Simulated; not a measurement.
System: spinel HgCr2O4. Method: r²SCAN+rVV10 (PAW).

From the output:

```
WARN output.stress: scf.convergence.dr2_threshold = 1.6e-8 eV (the default of a walk held to its f_tol) is looser than the 1.4e-9 eV advised for a printed …
Relaxation: its limit of steps is 80 (relax.max_steps)
Crystal: 14 atoms, lattice volume = 155.931 Å³
Basis set: ecut = 560 eV, 4645 PW (Γ), exchange–correlation on 144×144×144 points (27 copies of the dense FFT grid, shifted against one another)
Bands: 94, of which v1, the nominal top of the filled ones, is band 72 counted from 1 (71 counted from 0)
Symmetry: 48 space group operations
Space group: Fd-3m (ITA 227), of the structure as read, at distance tolerance 5.4e-5 Å
k-points: 29 of 512
Initial density: superposition of atomic densities (chi_scale 0.1, normalization cell, long waves kept (reshape's long-wave potential 0.09 eV rms))
Functional: x = r2scan, c = r2scan + rvv10(b = 11.95, C = 0.0093); τ floored in thin density (d = 2e-4 eV/Å³)
spin=Collinear: Resta preconditioning applied to the charge; magnetization (m = ρ↑ − ρ↓) channel mixes plain (no charge-response kernel on spin).
SCF 1 converged in 14 iterations: F = -45728.307338 eV  dr2 = 1.06e-8
Crystal: 14 atoms, lattice volume = 155.931 Å³
Initial density: handed on by an earlier stage of this run
spin=Collinear: Resta preconditioning applied to the charge; magnetization (m = ρ↑ − ρ↓) channel mixes plain (no charge-response kernel on spin).
  ...
spin=Collinear: Resta preconditioning applied to the charge; magnetization (m = ρ↑ − ρ↓) channel mixes plain (no charge-response kernel on spin).
SCF 4 converged in 2 iterations: F = -45728.312504 eV  dr2 = 3.00e-10
SCF converged after 2 iterations
Magnetization: 12.0000 μB (78.0000 up, 66.0000 down)
Free energy (F): -45728.312504 eV
Internal energy: -45728.312504 eV  (E = F + TS)
E sigma→0 (E₀):  -45728.312504 eV
Fermi energy:    12.808116 eV
--- Forces (eV/Å), atoms counted from 1 ---
  atom   1  Cr     0.00000000    -0.00000000    -0.00000000
  atom   2  Cr     0.00000000    -0.00000000    -0.00000000
  atom   3  Cr     0.00000000    -0.00000000    -0.00000000
  atom   4  Cr     0.00000000    -0.00000000     0.00000000
  atom   5  Hg     0.00000000     0.00000000     0.00000000
  atom   6  Hg    -0.00000000    -0.00000000     0.00000000
  atom   7  O     -0.00007972     0.00007972    -0.00007972
  atom   8  O     -0.00007972     0.00007972     0.00007972
  atom   9  O     -0.00007972    -0.00007972     0.00007972
  atom  10  O      0.00007972    -0.00007972     0.00007972
  atom  11  O      0.00007972     0.00007972     0.00007972
  atom  12  O     -0.00007972    -0.00007972    -0.00007972
  atom  13  O      0.00007972    -0.00007972    -0.00007972
  atom  14  O      0.00007972     0.00007972    -0.00007972
--- Stress (GPa, compression-positive) ---
        8.348806      -0.000000      -0.000000
        0.000000       8.348806       0.000000
        0.000000      -0.000000       8.348806
  P = ⅓ Tr σ = 8.3488 GPa (83.488 kbar)
```

### Question
Write an input file that could have produced this run (the log leaves some choices open).

### Answer
This is not unique; one that fits is 
Input:
```yaml
crystal:
  lattice:
    - [0.0, 4.2720290429, 4.2720290429]
    - [4.2720290429, 0.0, 4.2720290429]
    - [4.2720290429, 4.2720290429, 0.0]
  atoms:
    - { symbol: Cr, position: [0.625, 0.125, 0.625], spin: 3.0 }
    - { symbol: Cr, position: [0.125, 0.625, 0.625], spin: 3.0 }
    - { symbol: Cr, position: [0.625, 0.625, 0.125], spin: 3.0 }
    - { symbol: Cr, position: [0.625, 0.625, 0.625], spin: 3.0 }
    - { symbol: Hg, position: [0.0, 0.0, 0.0], spin: 0.0 }
    - { symbol: Hg, position: [0.25, 0.25, 0.25], spin: 0.0 }
    - { symbol: O, position: [0.3957926419, 0.8126220742, 0.3957926419], spin: 0.0 }
    - { symbol: O, position: [0.4373779258, 0.8542073581, 0.8542073581], spin: 0.0 }
    - { symbol: O, position: [0.3957926419, 0.3957926419, 0.8126220742], spin: 0.0 }
    - { symbol: O, position: [0.8542073581, 0.4373779258, 0.8542073581], spin: 0.0 }
    - { symbol: O, position: [0.3957926419, 0.3957926419, 0.3957926419], spin: 0.0 }
    - { symbol: O, position: [0.8542073581, 0.8542073581, 0.8542073581], spin: 0.0 }
    - { symbol: O, position: [0.8126220742, 0.3957926419, 0.3957926419], spin: 0.0 }
    - { symbol: O, position: [0.8542073581, 0.8542073581, 0.4373779258], spin: 0.0 }
basis:
  ecutwfc: 560
  ecutrho_ratio: 4
  xc_grid: 3
kpoints:
  mp_grid: { grid: [8, 8, 8] }
hamiltonian:
  xc: r2scan
  dispersion: rvv10
  pseudopotentials: { kind: paw }
scf:
  occupations: { method: fermi_dirac, width: 0.01 }
output:
  forces: true
  stress: true
  eigenvalues: true
magnetization:
  spin_polarized: true
relax:
  f_tol: 0.004
  escape_saddle: false
  max_steps: 80
```

The cell is one volume of an energy–volume scan, off the minimum.

The PAW data were made under PBE.

The run is spin-polarised with parallel starting moments, which need not be the measured order.

Note: the magnetic order was assumed, not searched for or taken from measurement. Note: without U or exact exchange, gaps and moments of open d shells tend to come out too small.
